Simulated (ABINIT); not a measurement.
# Input and output of a self-consistent single point for NaSrYWO₆ (F-43m, 10 atoms in the cell) (ABINIT)

Level of theory: PBEsol, norm-conserving pseudopotentials (PseudoDojo nc-sr-04 PBEsol standard) (plane waves; ABINIT 10.0.3).

Input:

```
# NaSrYWO6, PseudoDojo nc-sr-04 PBEsol standard
pp_dirpath "./"
pseudos "Na.upf, Sr.upf, Y.upf, W.upf, O.upf"
acell 5.9260879849 5.9260879849 5.9260879849 Angstrom
rprim
         0.0000000000    0.7071067812    0.7071067812
         0.7071067812    0.0000000000    0.7071067812
         0.7071067812    0.7071067812    0.0000000000
natom 10
ntypat 5
znucl 11 38 39 74 8
typat 1 2 3 4 5 5 5 5 5 5
xred
         0.2500000000    0.2500000000    0.2500000000
         0.7500000000    0.7500000000    0.7500000000
         0.5000000000    0.5000000000    0.5000000000
         0.0000000000    0.0000000000    0.0000000000
         0.7666700000    0.2333300000    0.2333300000
         0.7666700000    0.2333300000    0.7666700000
         0.2333300000    0.7666700000    0.7666700000
         0.2333300000    0.7666700000    0.2333300000
         0.7666700000    0.7666700000    0.2333300000
         0.2333300000    0.2333300000    0.7666700000
ecut 44
occopt 7
tsmear 0.00183747
nband 51
kptopt 1
ngkpt 3 3 3
nshiftk 1
shiftk 0 0 0
nstep 50
tolvrs 1.0e-12
prtwf 0
prtden 0
prtvol 1
enunit 2
```

Log, with long lists cut:

```
 Symmetries : space group F-4 3 m (#216); Bravais cF (face-center cubic)

 -outvars: echo values of preprocessed input variables --------
            acell      1.1198683331E+01  1.1198683331E+01  1.1198683331E+01 Bohr
             ecut      4.40000000E+01 Hartree
           enunit           2
              ixc     -116133
         kptrlatt        3    0    0      0    3    0      0    0    3
          kptrlen      3.35960500E+01
            natom          10
            nband          51
            ngfft          72      72      72
             nkpt           4
            nstep          50
             nsym          24
           ntypat           5
           occopt           7
            rprim      0.0000000000E+00  7.0710678120E-01  7.0710678120E-01
                       7.0710678120E-01  0.0000000000E+00  7.0710678120E-01
                       7.0710678120E-01  7.0710678120E-01  0.0000000000E+00
          spgroup         216
           tolvrs      1.00000000E-12
           tsmear      1.83747000E-03 Hartree
            typat      1  2  3  4  5  5  5  5  5  5
             xred      2.5000000000E-01  2.5000000000E-01  2.5000000000E-01
                       7.5000000000E-01  7.5000000000E-01  7.5000000000E-01
                       5.0000000000E-01  5.0000000000E-01  5.0000000000E-01
                       0.0000000000E+00  0.0000000000E+00  0.0000000000E+00
                       7.6667000000E-01  2.3333000000E-01  2.3333000000E-01
                       7.6667000000E-01  2.3333000000E-01  7.6667000000E-01
                       2.3333000000E-01  7.6667000000E-01  7.6667000000E-01
                       2.3333000000E-01  7.6667000000E-01  2.3333000000E-01
                       7.6667000000E-01  7.6667000000E-01  2.3333000000E-01
                       2.3333000000E-01  2.3333000000E-01  7.6667000000E-01
            znucl       11.00000   38.00000   39.00000   74.00000    8.00000

   [... lines left out ...]

 Real(R)+Recip(G) space primitive vectors, cartesian coordinates (Bohr,Bohr^-1):
 R(1)=  0.0000000  7.9186649  7.9186649  G(1)= -0.0631420  0.0631420  0.0631420
 R(2)=  7.9186649  0.0000000  7.9186649  G(2)=  0.0631420 -0.0631420  0.0631420
 R(3)=  7.9186649  7.9186649  0.0000000  G(3)=  0.0631420  0.0631420 -0.0631420
 Unit cell volume ucvol=  9.9308379E+02 bohr^3
 Angles (23,13,12)=  6.00000000E+01  6.00000000E+01  6.00000000E+01 degrees

 getcut: wavevector=  0.0000  0.0000  0.0000  ngfft=  72  72  72
         ecut(hartree)=     44.000   => boxcut(ratio)=   2.15315

12 -116133 1 -1 2016                          pspcod,pspxc,lmax,lloc,mmax
     nproj     2     2     0     0

12 -116133 2 -1 1834                          pspcod,pspxc,lmax,lloc,mmax
     nproj     2     2     2     0

12 -116133 2 -1 1746                          pspcod,pspxc,lmax,lloc,mmax
     nproj     2     2     2     0

12 -116133 3 -1 1396                          pspcod,pspxc,lmax,lloc,mmax
     nproj     2     2     2     2

12 -116133 2 -1 936                           pspcod,pspxc,lmax,lloc,mmax
     nproj     2     2     1     0

   7.13835883E+03                                ecore*ucvol(ha*bohr**3)

_setup2: Arith. and geom. avg. npw (full set) are   13835.222   13835.208
--- !BeginCycle
solver: {iscf: 7, nstep: 50, nline: 4, wfoptalg: 0, }
tolerances: {tolvrs: 1.00E-12, }
...

     iter   Etot(hartree)      deltaE(h)  residm     vres2
 ETOT  1  -294.72589436673    -2.947E+02 1.530E-01 7.166E+03
 ETOT  2  -291.62100802475     3.105E+00 3.485E-02 3.074E+04
 ETOT  3  -295.78094311414    -4.160E+00 1.489E-02 1.023E+03
 ETOT  4  -295.82640523044    -4.546E-02 7.239E-03 3.278E+02
 ETOT  5  -295.85839619884    -3.199E-02 3.640E-03 1.418E+01
 ETOT  6  -295.85992400547    -1.528E-03 3.930E-03 1.607E+00
   [... 5 lines left out ...]
 ETOT 12  -295.86004261440    -8.015E-11 1.626E-04 5.406E-08
 ETOT 13  -295.86004261438     1.631E-11 8.452E-05 5.965E-09
 ETOT 14  -295.86004261439    -1.285E-11 1.148E-04 8.781E-10
 ETOT 15  -295.86004261438     1.057E-11 6.854E-05 1.870E-12
 ETOT 16  -295.86004261436     1.955E-11 1.233E-04 6.537E-13
 At SCF step   16       vres2   =  6.54E-13 < tolvrs=  1.00E-12 =>converged.

 Cartesian components of stress tensor (hartree/bohr^3)
  sigma(1 1)=  3.18523747E-04  sigma(3 2)=  0.00000000E+00
  sigma(2 2)=  3.18523747E-04  sigma(3 1)=  0.00000000E+00
  sigma(3 3)=  3.18523747E-04  sigma(2 1)=  0.00000000E+00

 ----iterations are completed or convergence reached----

 reduced coordinates (array xred) for   10 atoms
       0.250000000000      0.250000000000      0.250000000000
       0.750000000000      0.750000000000      0.750000000000
       0.500000000000      0.500000000000      0.500000000000
       0.000000000000      0.000000000000      0.000000000000
       0.766670000000      0.233330000000      0.233330000000
       0.766670000000      0.233330000000      0.766670000000
       0.233330000000      0.766670000000      0.766670000000
       0.233330000000      0.766670000000      0.233330000000
       0.766670000000      0.766670000000      0.233330000000
       0.233330000000      0.233330000000      0.766670000000
 cartesian forces (eV/Angstrom) at end:
    1      0.00000000000000    -0.00000000000000     0.00000000000000
    2      0.00000000000000     0.00000000000000     0.00000000000000
    3      0.00000000000000    -0.00000000000000     0.00000000000000
    4      0.00000000000000    -0.00000000000000     0.00000000000000
    5     -0.76565545880530    -0.00000000000000     0.00000000000000
    6      0.00000000000000     0.76565545880530     0.00000000000000
    7      0.76565545880530    -0.00000000000000     0.00000000000000
    8      0.00000000000000    -0.76565545880530    -0.00000000000000
    9     -0.00000000000000     0.00000000000000     0.76565545880530
   10      0.00000000000000    -0.00000000000000    -0.76565545880530
 frms,max,avg= 3.4241153E-01 7.6565546E-01   0.000E+00  0.000E+00  0.000E+00 e/A
 length scales= 11.198683330845 11.198683330845 11.198683330845 bohr
              =  5.926087984900  5.926087984900  5.926087984900 angstroms
 Fermi (or HOMO) energy (hartree) =   0.18041   Average Vxc (hartree)=  -0.37975
 Eigenvalues (hartree) for nkpt=   4  k points:
   [... lines left out ...]
 Fermi (or HOMO) energy (eV) =   4.90913   Average Vxc (eV)= -10.33356
   [... lines left out ...]
 -17.56519  -17.56519  -15.44435  -15.44435  -15.44435  -12.35617  -11.72372  -11.72372
 -11.05261  -11.05261  -11.05261  -10.65138  -10.65138  -10.65138    0.00694    0.00694
   0.17013    0.52809    0.52809    0.52809    2.43239    2.43239    2.43239    3.62935
   3.62935    3.62935    4.01909    4.01909    4.01909    4.62574    4.62574    4.62574
   6.99840    6.99840    6.99840    8.67008   10.56922   10.56922   10.84790   10.84790
  10.84790   11.69821   11.88595
 prteigrs : prtvol=0 or 1, do not print more k-points.

--- !EnergyTerms
comment             : Components of total free energy in Hartree
kinetic             :  1.34195497054830E+02
hartree             :  7.28769609517516E+01
xc                  : -6.41110254414080E+01
Ewald energy        : -1.94960562186621E+02
psp_core            :  7.18807302953729E+00
local_psp           : -2.42913478207931E+02
non_local_psp       : -8.13550781452295E+00
internal            : -2.95860042614365E+02
'-kT*entropy'       : -6.47463834213748E-18
total_energy        : -2.95860042614365E+02
total_energy_eV     : -8.05076118841544E+03
band_energy         : -3.22826709002964E+01
...

-Cartesian components of stress tensor (GPa)         [Pressure= -9.3713E+00 GPa]
- sigma(1 1)=  9.37129061E+00  sigma(3 2)=  0.00000000E+00
- sigma(2 2)=  9.37129061E+00  sigma(3 1)=  0.00000000E+00
- sigma(3 3)=  9.37129061E+00  sigma(2 1)=  0.00000000E+00

 Calculation completed.
```

The run converged in 16 iterations.

The starting cell comes from a database of computed structures (which also holds hypothetical and non-ambient phases and stackings), without a prior relaxation at this level. Its lattice was rescaled by a random factor within 2.5 % of one. With a pressure of about -9 GPa the cell is away from its equilibrium volume at this level.

Cost on one core of a shared machine: roughly 7 min.
